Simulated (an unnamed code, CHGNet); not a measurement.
For BaSi₂ (P-3m1, No. 164, 3 atoms in the cell; start mp-7655; a measured phase of this formula has another space group), the machine-learned potential CHGNet 0.3.0 (trained on PBE and PBE+U data) gives:

| Quantity | Value |
|---|---|
| lattice parameter a | 4.058 Å |
| c axis length | 5.446 Å |
| formation enthalpy | -0.402 eV/atom |

What does PBE-D4 in the unnamed code (plane waves, PAW) give for the same quantities?


- lattice constant a: 4.031 Å (shrinks by 0.7 %)
- lattice parameter c: 5.259 Å (shrinks by 3.4 %)
- formation enthalpy: -0.387 eV/atom (moves by +0.015 eV/atom)

Changes are worked out from the printed values.

Unless a cell is named, each level is at its own relaxed cell (CHGNet 0.3.0 25.89, PBE-D4 24.67 Å³/atom).

Caveats: a distance lies near a switch of the dispersion term, which can move the cell (PBE-D4); the energies of CHGNet 0.3.0 can hold anion corrections fitted to measured formation enthalpies (CHGNet 0.3.0); the relaxation could not lower the start's symmetry, so the cell can be a saddle point above a distorted one (CHGNet 0.3.0, PBE-D4). The unnamed code's density-functional and Hartree–Fock values are scalar-relativistic unless marked +SOC, with PAW data made under PBE.

A start named mp-… is a Materials Project structure, which need not be a measured phase.

The unnamed code is an electronic-structure program.
